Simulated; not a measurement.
Take Au in the fcc (Cu type) structure (space group Fm-3m, No. 225; a = 4.0830 Å; relaxed with 0.1 eV smearing) as the base. Axes: x, y, z lie along the cube axes.

Method: PBEsol (PAW, without spin-orbit coupling).

One change was made to it. Results:

The ratio −ε⊥/ε∥ is 1.70; the energy rises by 7.3 meV/atom; the space group becomes I4/mmm (No. 139) (base: Fm-3m (No. 225)).

**Question.** Which of these changes matches the shifts?
A. strain tensor (xx, yy, zz, yz, xz, xy) = (−0.12, −0.38, +0.43, −0.78, +0.43, −0.52) %
B. biaxial strain −3.86 %, plane normal [110]
C. biaxial strain −1.80 %, plane normal [001]
D. biaxial strain −2.58 %, plane normal [001]
E. biaxial strain +1.97 %, plane normal [111]

**Answer.** D, biaxial strain −2.58 %, plane normal [001]. For comparison, the energy relative to the base in the other runs: biaxial strain +1.97 %, plane normal [111] gives +6.2 meV/atom; biaxial strain −3.86 %, plane normal [110] gives +17 meV/atom; biaxial strain −1.80 %, plane normal [001] gives +3.3 meV/atom; strain tensor (xx, yy, zz, yz, xz, xy) = (−0.12, −0.38, +0.43, −0.78, +0.43, −0.52) % gives +1.0 meV/atom.

Relaxations keep the symmetry of their start, so a distortion to a lower symmetry or another phase is not found.
